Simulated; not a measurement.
Consider ScCuO2 (space group P6_3/mmc, No. 194; a = 3.203 Å, c = 11.284 Å).

Levels (PAW): PBEsol (420 eV, scalar-relativistic without spin-orbit coupling); HSE06 (420 eV, without spin-orbit coupling).

Its gap is 2.33 eV with PBEsol and 3.68 eV with HSE06.

Modification: cell and atoms relaxed at a pressure of 10 GPa.

With PBEsol the gap becomes 2.27 eV.

If the HSE06 correction stayed the same, what would the HSE06 gap be, and what does the HSE06 run give?

A rigid correction of +1.35 eV gives 3.62 eV. The HSE06 run gives 3.61 eV, so the two effects roughly add.

Single points use the geometry relaxed with PBEsol. HSE06 was sampled on its mesh, a few special points and the semilocal edge points, so its gap is an upper bound. Load acts through the strain it causes; cell and atoms are relaxed under it. No phonon test of stability was made. Competing high-pressure phases were not computed. No Hubbard U is applied. All final runs are without spin polarisation.
